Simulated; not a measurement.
```
SnSe2
1.0
    3.81888     0.00000     0.00000
   -1.90944     3.30724     0.00000
    0.00000     0.00000     6.08420
Sn Se
1 2
Direct
  0.00000   0.00000   0.00000
  0.33333   0.66667   0.26079
  0.66667   0.33333   0.73921
```

No spin polarisation.

All numbers come from Kohn–Sham DFT with the PBEsol-D3(BJ) functional, run with PAW and 420 eV plane waves, no spin-orbit coupling. Γ-centred 10×10×6 mesh, Fermi–Dirac width 0.05 eV.

**Question.** Estimate the gap character.

**Answer.** Indirect, K–Γ (79 % along) → k = (0, 0.400, 1/3) in the run's primitive reciprocal basis.

**Question.** Estimate the band gap.

**Answer.** 0.44 eV.

Load acts through the strain it causes; cell and atoms are relaxed under it. Stability against distortions was not tested. The cell was made from SnSe2 in the CdI2 type structure (space group P-3m1, No. 164; layered, stacked along the Cartesian z axis) by this change: pressure −2 GPa.
